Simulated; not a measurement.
A run: GaN in a hypothetical Pnma structure (the stable phase is wurtzite) with a change (holes 2.0×10^21 cm⁻³, cell held fixed); the program, PBE, PAW, cutoff 420 eV, no spin-orbit coupling.

Input:

Input:
```yaml
crystal:
  lattice:
    - [6.0645431531, 0, 0]
    - [0, 3.2954557785, 0]
    - [0, 0, 5.4089313989]
  atoms:
    - { symbol: Ga, position: [0.6678817255, 0.75, 0.9022515187] }
    - { symbol: Ga, position: [0.8321182745, 0.25, 0.4022515187] }
    - { symbol: Ga, position: [0.3321182745, 0.25, 0.0977484813] }
    - { symbol: Ga, position: [0.1678817255, 0.75, 0.5977484813] }
    - { symbol: N, position: [0.3283396308, 0.75, 0.8997167247] }
    - { symbol: N, position: [0.1716603692, 0.25, 0.3997167247] }
    - { symbol: N, position: [0.6716603692, 0.25, 0.1002832753] }
    - { symbol: N, position: [0.8283396308, 0.75, 0.6002832753] }
basis: { ecutwfc: 420, ecutrho_ratio: 4, xc_grid: 2, fft_grid_basis: typed }
kpoints: { mp_grid: { grid: [8, 14, 9] } }
hamiltonian:
  xc: pbe
  dispersion: none
  pseudopotentials: { kind: paw }
total_charge: 0.2162
scf: { occupations: { method: fermi_dirac, width: 0.0259 }, convergence: { dr2_threshold: 0.0000000008 } }
relax: { f_tol: 0.005, max_steps: 30 }
output: { forces: true, stress: true }
checkpoint: { write: state.ck, write_every: 1000 }
```

Output (explanatory and most iteration lines left out):

```
Relaxation: its limit of steps is 30 (relax.max_steps)
Pseudopotential: Ga, paw, valence charge 13
Pseudopotential: N, paw, valence charge 5
Crystal: 8 atoms, lattice volume = 108.100 Å³
Basis set: ecut = 420 eV, 2129 PW (Γ), exchange–correlation on 90×48×80 points (8 copies of the dense FFT grid, shifted against one another)
Bands: 44, of which v1, the nominal top of the filled ones, is band 36 counted from 1 (35 counted from 0)
Symmetry: 8 space group operations
Space group: Pnma (ITA 62), of the structure as read, at distance tolerance 4.8e-5 Å
k-points: 200 of 1008
Functional: x = pbe(κ = 0.804, μ = 0.2195149727645171), c = pbe(β = 0.06672455060314922)
SCF iter   1: F=—  HF=-16672.184164 eV  |F-HF|=—  |Δ(HF+E_count)|=         —  Δρ=1.21e-2  dr2=1.05e-1  ethr=1.77e-3  ⟨swp⟩=6.0  Hψ=32123  notcnv=0  defer=1
SCF iter   2: F=—  HF=-16672.169084 eV  |F-HF|=—  |Δ(HF+E_count)|=   1.51e-2  Δρ=8.44e-3  dr2=3.91e-2  ethr=1.46e-4  ⟨swp⟩=2.7  Hψ=18952  notcnv=0  defer=624
SCF 1 converged in 8 iterations: F = -16672.137808 eV  dr2 = 1.56e-10
relax step   1: F+E_penalty+E_count = -16672.13780813 eV  Δ(F+E_penalty+E_count) = +0.000e0 eV  max|allowed force component| = 4.569e-2 eV/Å  Δτ_max = 0.0000 Å  (8 SCF iters, accepted)
Crystal: 8 atoms, lattice volume = 108.100 Å³
SCF iter   1: F=—  HF=-16672.138245 eV  |F-HF|=—  |Δ(HF+E_count)|=         —  Δρ=8.22e-4  dr2=2.03e-4  ethr=2.84e-7  ⟨swp⟩=2.0  Hψ=23912  notcnv=0  defer=621
SCF iter   2: F=—  HF=-16672.138204 eV  |F-HF|=—  |Δ(HF+E_count)|=   4.11e-5  Δρ=1.84e-4  dr2=2.05e-5  ethr=2.83e-7  ⟨swp⟩=2.0  Hψ=15263  notcnv=0  defer=621
SCF 2 converged in 7 iterations: F = -16672.138270 eV  dr2 = 2.50e-11
relax step   2: F+E_penalty+E_count = -16672.13826973 eV  Δ(F+E_penalty+E_count) = -4.616e-4 eV  max|allowed force component| = 3.115e-2 eV/Å  Δτ_max = 0.0037 Å  (7 SCF iters, accepted)
Crystal: 8 atoms, lattice volume = 108.100 Å³
SCF iter   1: F=—  HF=-16672.138314 eV  |F-HF|=—  |Δ(HF+E_count)|=         —  Δρ=1.42e-4  dr2=2.29e-5  ethr=2.45e-7  ⟨swp⟩=2.0  Hψ=20070  notcnv=0  defer=619
SCF iter   2: F=—  HF=-16672.138384 eV  |F-HF|=—  |Δ(HF+E_count)|=   6.99e-5  Δρ=7.76e-5  dr2=9.42e-6  ethr=3.20e-8  ⟨swp⟩=2.1  Hψ=17216  notcnv=0  defer=619
SCF 3 converged in 5 iterations: F = -16672.138379 eV  dr2 = 6.43e-11
relax step   3: F+E_penalty+E_count = -16672.13837894 eV  Δ(F+E_penalty+E_count) = -1.092e-4 eV  max|allowed force component| = 6.274e-3 eV/Å  Δτ_max = 0.0014 Å  (5 SCF iters, accepted)
Crystal: 8 atoms, lattice volume = 108.100 Å³
SCF iter   1: F=—  HF=-16672.138321 eV  |F-HF|=—  |Δ(HF+E_count)|=         —  Δρ=7.71e-5  dr2=4.82e-6  ethr=1.02e-7  ⟨swp⟩=2.0  Hψ=19189  notcnv=0  defer=619
SCF iter   2: F=—  HF=-16672.138393 eV  |F-HF|=—  |Δ(HF+E_count)|=   7.19e-5  Δρ=2.42e-5  dr2=4.89e-7  ethr=6.72e-9  ⟨swp⟩=2.0  Hψ=12784  notcnv=0  defer=619
SCF 4 converged in 4 iterations: F = -16672.138393 eV  dr2 = 5.74e-10
relax step   4: F+E_penalty+E_count = -16672.13839251 eV  Δ(F+E_penalty+E_count) = -1.357e-5 eV  max|allowed force component| = 3.198e-3 eV/Å  Δτ_max = 0.0008 Å  (4 SCF iters, accepted)
SCF converged after 4 iterations
Free energy (F): -16672.138393 eV
Internal energy: -16672.133230 eV  (E = F + TS)
E sigma→0 (E₀):  -16672.135811 eV
Entropy (-TS):   -0.005162 eV (-0.645 meV/atom)
Fermi energy:    7.029022 eV
--- Forces (eV/Å), atoms counted from 1 ---
  atom   1  Ga    -0.00211831     0.00000000     0.00047769
  atom   2  Ga     0.00211831     0.00000000     0.00047769
  atom   3  Ga     0.00211831    -0.00000000    -0.00047769
  atom   4  Ga    -0.00211831    -0.00000000    -0.00047769
  atom   5  N      0.00319841    -0.00000000    -0.00086557
  atom   6  N     -0.00319841     0.00000000    -0.00086557
  atom   7  N     -0.00319841     0.00000000     0.00086557
  atom   8  N      0.00319841    -0.00000000     0.00086557
--- Stress (GPa, compression-positive) ---
        0.909067      -0.000000       0.000000
       -0.000000       0.395941       0.000000
        0.000000       0.000000       1.195579
  P = ⅓ Tr σ = 0.8335 GPa (8.335 kbar)
--- Relaxed structure (4 steps of the walk, 4 accepted, 0 SCFs on fresh bases) ---
  atoms:
    - { symbol: Ga, position: [0.6684118479116787, 0.75, 0.9019013284233339] }
    - { symbol: Ga, position: [0.8315881520883213, 0.24999999999999997, 0.4019013284233338] }
    - { symbol: Ga, position: [0.3315881520883212, 0.24999999999999997, 0.09809867157666613] }
    - { symbol: Ga, position: [0.16841184791167865, 0.75, 0.5980986715766662] }
    - { symbol: N, position: [0.3288470465531528, 0.75, 0.8995752964046644] }
    - { symbol: N, position: [0.17115295344684722, 0.24999999999999997, 0.3995752964046645] }
    - { symbol: N, position: [0.6711529534468473, 0.24999999999999997, 0.10042470359533558] }
    - { symbol: N, position: [0.8288470465531528, 0.75, 0.6004247035953356] }
```

Charged cell with a jellium background: band edges are those of the host's band count, and energies and stresses depend on the choice of the potential's zero, so neither is comparable with the neutral cell. Relaxations keep the symmetry of their start, so a distortion to a lower symmetry or another phase is not found.
